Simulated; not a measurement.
Take MgSe in the rock salt structure (space group Fm-3m, No. 225; a = 5.5080 Å) as the base. Axes: x, y, z lie along the cube axes.

Structures relaxed with Kohn–Sham DFT with the PBE functional, run with PAW and 420 eV plane waves, scalar-relativistic without spin-orbit coupling.

Base:

Simulated powder pattern, Cu Kα1, λ = 1.54056 Å (kinematic, ideal powder, no thermal factors, no anomalous dispersion; the 8 strongest lines at most, above 2 %, up to 2θ = 90°):

```json
[
 {"2θ (°)": "28.04", "I/Imax (%)": "51", "hkl": "(111)"},
 {"2θ (°)": "32.48", "I/Imax (%)": "100", "hkl": "(200)"},
 {"2θ (°)": "46.60", "I/Imax (%)": "72", "hkl": "(220)"},
 {"2θ (°)": "55.27", "I/Imax (%)": "23", "hkl": "(311)"},
 {"2θ (°)": "57.95", "I/Imax (%)": "25", "hkl": "(222)"},
 {"2θ (°)": "68.03", "I/Imax (%)": "11", "hkl": "(400)"},
 {"2θ (°)": "77.42", "I/Imax (%)": "31", "hkl": "(420)"},
 {"2θ (°)": "86.49", "I/Imax (%)": "23", "hkl": "(422)"}
]
```

After one change:

Simulated powder pattern, Cu Kα1, λ = 1.54056 Å (kinematic, ideal powder, no thermal factors, no anomalous dispersion; the 8 strongest lines at most, above 2 %, up to 2θ = 90°):

```csv
2θ (°),I/Imax (%)
27.66,40
28.43,37
32.48,50
32.50,100
45.63,19
46.61,72
57.13,19
58.82,18
```

Problem. Which of these changes matches the shifts?
A) tensor shear ε_xy = +2.00 %
B) tensor shear ε_xy = +0.86 %
C) tensor shear ε_xy = +1.14 %
D) tensor shear ε_xy = +1.43 %

Solution. A, tensor shear ε_xy = +2.00 %. Its volume per atom is 20.88 Å³ against 20.89 Å³, and its space group is Immm (No. 71).

The cells carry an imposed strain or load. No phonon test of stability was made.
